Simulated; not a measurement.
Results of G0W0@PBEsol (plane waves, hard PAW, contour deformation) for 1T (CdI2-type) MgCl2.

The cell has the measured lattice parameters. Conventional cell: a = 3.6410 Å, b = 3.6410 Å, c = 5.9270 Å, α = 90.00°, β = 90.00°, γ = 120.00°.

The quasiparticle gap at Γ at a fixed k mesh 3×3×2:

```
response cutoff           value (eV)
------------------------  ----------
150 eV, 521 empty bands        8.016
200 eV, 803 empty bands        8.075
250 eV, 1122 empty bands       8.110
300 eV, 1475 empty bands       8.132
```

**Question.** Taking the value to converge with the response cutoff E as E^(−3/2), extrapolate from the last two rows.

**Answer.** With y = y∞ + c/w and weights w = 3953 and 5196 for the last two rows, y∞ = (w2 y2 − w1 y1)/(w2 − w1) = (5196 × 8.132 − 3953 × 8.110)/1243 = 8.202 eV, which lies 0.070 beyond the last row. Successive pairs of rows give 8.184, 8.198, 8.202. The limit also hangs on the law assumed, so its last digits aren't firm.

The other settings are not extrapolated, so this is the limit in one setting alone.
